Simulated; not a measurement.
Consider TiC in the rock salt structure (space group Fm-3m, No. 225; a = 4.3327 Å; relaxed with 0.1 eV smearing). Axes: x, y, z lie along the cube axes.

(Cell as relaxed with PBE.)

Levels (PAW, earlier PAW set): PBE (420 eV, without spin-orbit coupling); r2SCAN (500 eV, without spin-orbit coupling).

Each level relaxes its own structure.

```tsv
base	PBE	r2SCAN
volume per atom	10.17 Å³	10.14 Å³
lattice parameter a	4.333 Å	4.329 Å
band gap	zero	zero
```

One thing is altered: uniaxial strain ε_xx = +3.52 %, all other strain components held at zero, atoms relaxed at fixed cell.

| quantity | PBE | r2SCAN |
|---|---|---|
| pressure (mean of the normal stresses, compression positive) | -7.5 GPa | -7.9 GPa |
| shortest interatomic distance | 2.166 Å | 2.164 Å |
| energy relative to the base (free energy F) | +18 meV/atom | +18 meV/atom |

PBE's pressure lies 0.4 GPa above r2SCAN's; PBE's shortest interatomic distance lies 0.002 Å above r2SCAN's (0.1 %); the two agree on the energy relative to the base. Neither level is exact; r2SCAN is the comparison here, not a measurement.

Whether these cells are dynamically stable was not tested. The final runs are not spin-polarised.
